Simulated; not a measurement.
Consider CsSnI$_{3}$ in the cubic perovskite structure (space group Pm-3m, No. 221; a = 6.271 Å). Axes: x, y, z lie along the cube axes.

The values are results of PBE, without spin-orbit coupling, not measurements.

Before the change:

The hole mass comes out as 0.048 mₑ (at R) and the pressure comes out as 0.11 GPa.

It is then changed as follows: the cell is stretched by 5.48 % along x with no lateral relaxation, atoms relaxed at fixed cell.

**Question.** Predict the new energy relative to the base.

**Answer.** The energy goes up by 12 meV/atom.

**Question.** Predict the new hole mass.

**Answer.** The hole mass goes from 0.048 mₑ (at R) to 0.080 mₑ along x, 0.065 mₑ across (at R).

**Question.** What happens to the pressure?

**Answer.** The pressure (mean of the normal stresses, compression positive) falls by 0.66 GPa, from 0.11 GPa to -0.55 GPa.

**Question.** Estimate the effect on the electron mass.

**Answer.** The electron mass comes out as 0.050 mₑ along x, 0.69 mₑ across (at R).

Spin-orbit coupling, missing from the scalar runs, can matter with I. The levels and masses belong to the bands next to the band gap. The cells carry an imposed strain or load. Masses are band curvatures over ±0.01 Å⁻¹ around the edge. No phonon test of stability was made. Many cubic perovskites are stable only at high temperature; tilts and polar distortions were not tested.
